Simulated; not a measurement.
One system, several functionals: KBr (rock salt), {111} plane, cut in the gap of 1.93 Å between Br and K layers, slip along 1/2<112>

Plane waves (420 eV; r2SCAN 500 eV), PAW. Every level runs on PBE's geometry and lattice, references too; where a level's own lattice differs, its energies carry a bias. One fault in a tilted cell, atoms relaxed along the normal alone, height held. The relaxation kept the symmetry of its start, so a lower minimum of less symmetry isn't excluded. Γ-centred 6×6×1 mesh, Fermi-Dirac smearing of 0.05 eV. Scalar-relativistic, no spin-orbit coupling.

```
level   highest fault energy of the shifts 1/6, 1/3, 1/2 and 2/3 (J/m²)  pressure of the bulk reference at PBE's lattice (GPa)  cost of a single point against PBEsol's (rough)
------  ---------------------------------------------------------------  -----------------------------------------------------  -----------------------------------------------
LDA                                                                0.26                                                   -2.1                                              1.0
PBEsol                                                             0.33                                                   -0.9                                                1
PBE                                                                0.41                                                    0.0                                      like PBEsol
r2SCAN                                                             0.42                                                   -0.6                                                2
```
